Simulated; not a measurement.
Consider the following.

End structure of the (11-20) surface of trigonal Se in its 1x1 cell, relaxed from an ideal cut (the real face may reconstruct), with unlike faces, outermost plane spacing 1.51 Å in the ideal cut:

```yaml
crystal:
  lattice:
    - [5.13002, 0.00000, 0.00000]
    - [0.00000, 7.04375, 0.00000]
    - [0.00000, 0.00000, 28.00000]
  atoms:
    - { symbol: Se, position: [0.00000, 0.50000, 0.29301] }
    - { symbol: Se, position: [0.33369, 0.62410, 0.34379] }
    - { symbol: Se, position: [0.66631, 0.37590, 0.34379] }
    - { symbol: Se, position: [0.00000, 0.00000, 0.36625] }
    - { symbol: Se, position: [0.33128, 0.12435, 0.41861] }
    - { symbol: Se, position: [0.66872, 0.87565, 0.41861] }
    - { symbol: Se, position: [0.00000, 0.50000, 0.43476] }
    - { symbol: Se, position: [0.33275, 0.62284, 0.48904] }
    - { symbol: Se, position: [0.66725, 0.37716, 0.48904] }
    - { symbol: Se, position: [0.00000, 0.00000, 0.51095] }
    - { symbol: Se, position: [0.33449, 0.12515, 0.56430] }
    - { symbol: Se, position: [0.66551, 0.87485, 0.56430] }
    - { symbol: Se, position: [0.00000, 0.50000, 0.58251] }
    - { symbol: Se, position: [0.32941, 0.61897, 0.63718] }
    - { symbol: Se, position: [0.67059, 0.38103, 0.63718] }
    - { symbol: Se, position: [0.00000, 0.00000, 0.65261] }
    - { symbol: Se, position: [0.33178, 0.11404, 0.70785] }
    - { symbol: Se, position: [0.66822, 0.88596, 0.70785] }
```

Model: 18-atom slab, 11.7 Å thick at the start, 5x4x1 mesh, Fermi-Dirac 0.025 eV, dipole correction, all atoms relaxed; symmetry of the start imposed; no spin, no spin-orbit, no U.

Problem. Give the electron affinity (the ionisation potential less the bulk band gap) at the level PBE with D3(BJ) dispersion.

Solution. 4.19 eV

Problem. Give the ionisation potential (bulk valence edge below the top vacuum level) at the level PBE with D3(BJ) dispersion.

Solution. 4.66 eV

Problem. Estimate the surface energy (mean of two unlike faces) that PBE with D3(BJ) dispersion returns for this input.

Solution. 18 meV/Å^2
